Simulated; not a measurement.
ZnSe under load (space group I-4m2), PBEsol with spin-orbit coupling, rigid bands run with an electronic-structure code. Condition of this run: biaxial stress xx = yy = -1 GPa (compression positive) (the target of the relaxation). Band gap 1.03 eV, N_c = 7.05e17 cm⁻³ and N_v = 9.32e18 cm⁻³ at 300 K, conductivity masses along x (a = (0.00, 2.85, 2.77) Å; b = (2.85, 0.00, 2.77) Å; c = (2.85, 2.85, 0.00) Å) of 0.0988 mₑ (electrons) and 0.673 mₑ (holes). Take k_BT = 0.02585 eV.

**Question.** What built-in voltage has an abrupt junction with N_A = 1e17 and N_D = 1e17 cm⁻³, all dopants ionised?

**Answer.** V_bi = E_g/e − (k_BT/e) ln(N_c N_v/(N_A N_D)) = 1.03 − 0.02585 × 6.49 = 0.86 V, for the computed gap.

**Question.** Find the intrinsic carrier density and the intrinsic Fermi level.

**Answer.** n_i = √(N_c N_v) exp(−E_g/2k_BT) = 2.56e18 × exp(−19.92) = 5.7e9 cm⁻³. The level lies (k_BT/2) ln(N_v/N_c) = 33 meV from mid-gap (positive towards the conduction band). Each 0.1 eV added to the gap lowers n_i by a factor of 6.9.

**Question.** What thermal injection velocity √(2k_BT/πm) limits a ballistic channel along the direction named?

**Answer.** 1.71e7 cm/s for electrons and 6.56e6 cm/s for holes, a ratio of √(m_h/m_e) = 2.61, for dilute carriers.

Rigid bands with the computed gap; masses take one relaxation time for all states. PBEsol strongly underestimates the gap of ZnSe, so the real built-in voltage is much higher and the real intrinsic density lower by many orders of magnitude.
